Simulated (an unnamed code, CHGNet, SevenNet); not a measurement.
**YSi2 (P6/mmm, No. 191, 3 atoms in the cell; start COD 4344493): properties by level of theory**

```tsv
level (code)	equilibrium lattice constant a (Å)	lattice parameter c (Å)
CHGNet 0.3.0	(withheld)	3.996
SevenNet-l3i5	(withheld)	3.967
PBE (unnamed code)	4.102	3.958
```

Problem. Some entries are withheld; supply them.

Solution. 
- CHGNet 0.3.0, equilibrium lattice constant a (Å): 4.085
- SevenNet-l3i5, equilibrium lattice constant a (Å): 4.105

Caveats: the cell is an idealised AlB2-type YSi2 with every silicon site filled, whereas the real hexagonal silicide is silicon-deficient, with vacancies in its silicon layers, so these lattice constants are not those of the real material. The relaxation could not lower the start's symmetry, so the cell can be a saddle point above a distorted one (CHGNet 0.3.0, SevenNet-l3i5, PBE). The unnamed code's density-functional and Hartree–Fock values are scalar-relativistic unless marked +SOC, with PAW data made under PBE.

The computed numbers hold no vibrational or temperature effects.

The unnamed code is a program for electronic structure.
